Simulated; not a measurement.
**Pr (space group P6_3/mmc, No. 194; ferromagnetic)**

```cif
data_Pr4
_chemical_formula_sum 'Pr4'
_space_group_name_H-M_alt 'P63/mmc'
_space_group_IT_number 194
_space_group_name_Hall '-P 6c 2c'
_cell_length_a 3.21240
_cell_length_b 3.21240
_cell_length_c 10.52960
_cell_angle_alpha 90.000
_cell_angle_beta 90.000
_cell_angle_gamma 120.000
loop_
_atom_site_label
_atom_site_type_symbol
_atom_site_symmetry_multiplicity
_atom_site_Wyckoff_symbol
_atom_site_fract_x
_atom_site_fract_y
_atom_site_fract_z
_atom_site_occupancy
Pr1 Pr 2 a 0.00000 0.00000 0.00000 1
Pr2 Pr 2 c 0.33333 0.66667 0.25000 1
```

Level of theory: DFT with PBEsol, PAW potentials and a 420 eV plane-wave cutoff, no spin-orbit coupling. Γ-centred 17×17×5 mesh, Fermi–Dirac width 0.05 eV.

```yaml
volume_per_atom: 23.53 Å³
density: 9.95 g/cm³
magnetic_state: ferromagnetic
total_energy: -6841.428 eV/atom (σ→0; compares only within this code and set-up)
```

The magnetic state is the one reached from the starting moments; the real material's order can differ, and small cells can't hold many antiferromagnetic ones. Open 4f shells without U are poorly described: this relaxed cell is far smaller and denser than that of real double-hcp Pr at ambient pressure. Whether another f state lies lower was not checked. Stability against distortions was not tested.
